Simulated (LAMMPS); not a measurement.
Surface tension of liquid CdSe over temperature.

Level of theory: classical MD, pair style sw, file CdTeZnSeHgS0.sw; code LAMMPS.

| T (K) | surface tension | excess energy |
|---|---|---|
| 1720 | 0.15 ± 0.02 N/m | 0.35 J/m² |
| 2030 | 0.12 ± 0.01 N/m | 0.42 J/m² |

Caution: the real compound melts congruently only under the pressure of its own vapour and loses its more volatile element when open.

Caution: this liquid lies under the melting point of about 2140 K that CdTeZnSeHgS0.sw gives, so it is undercooled.

Uncertainties are statistical and leave out the potential's own error.
